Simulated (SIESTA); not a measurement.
## A short convergence ladder for HgI2 (P4_2/nmc, 6 atoms in the cell)

```
HgI2
1.0
    4.43809     0.00000     0.00000
    0.00000     4.43809     0.00000
    0.00000     0.00000    12.80331
Hg I
2 4
Direct
  0.00000   0.00000   0.50000
  0.50000   0.50000   0.00000
  0.50000   0.00000   0.13680
  0.50000   0.00000   0.63680
  0.00000   0.50000   0.36320
  0.00000   0.50000   0.86320
```

Base method: LDA PW92, numerical atomic orbitals DZP, PseudoDojo LDA standard norm-conserving potentials (rewritten from UPF to PSML) (SIESTA).

Base settings: XC.functional = LDA; XC.authors = PW92; potentials = PseudoDojo LDA standard; PAO.BasisSize = DZP; PAO.EnergyShift = 0.01 Ry; MeshCutoff = 350 Ry; kgrid.MonkhorstPack = 6 6 2; OccupationFunction = FD; ElectronicTemperature = 0.05 eV; MaxSCFIterations = 150.

**The force threshold of a relaxation**

On HgI2 (Pmm2, 6 atoms in the cell): one atom moved by 0.15 angstrom.

In this ladder: MD.TypeOfRun = CG; MD.Steps = 40.

The mesh stays at the base's, so the ladder's end is converged at best in this setting alone.

Only quantities that move along the ladder and can be compared are tabulated.

| MD.MaxForceTol | free energy less the last step's (meV/atom) | largest force left (eV/Å) | relaxation steps |
|---|---|---|---|
| 0.2 eV/Ang | 0.16 | 0.1038 | 6 |
| 0.1 eV/Ang | 0.01 | 0.0153 | 8 |
| 0.05 eV/Ang | 0.01 | 0.0153 | 8 |
| 0.03 eV/Ang | 0.01 | 0.0153 | 8 |
| 0.02 eV/Ang | 0.01 | 0.0153 | 8 |
| 0.01 eV/Ang | 0.00 | 0.0026 | 10 |
| 0.005 eV/Ang | 0.00 | 0.0026 | 10 |
| 0.002 eV/Ang | 0.00 | 0.0009 | 12 |
| 0.001 eV/Ang | 0.00 | 0.0009 | 12 |

Coarsest MD.MaxForceTol that holds the largest force left within 0.005 eV/Å of the last step, with all finer ones: 0.01 eV/Ang; the step before is off by 0.014 eV/Å.

Coarsest MD.MaxForceTol that holds the free energy within 0.1 meV/atom of the last step, with all finer ones: 0.1 eV/Ang; the step before is off by 0.16 meV/atom.

On the base run: the starting cell comes from a database of computed structures (which also holds hypothetical and non-ambient phases and stackings), without a prior relaxation at this level. Its lattice was rescaled by up to half a per cent. Values carry the incompleteness of an atom-centred basis. In the base run, with a pressure of about -5 GPa the cell is away from its equilibrium volume at this level.
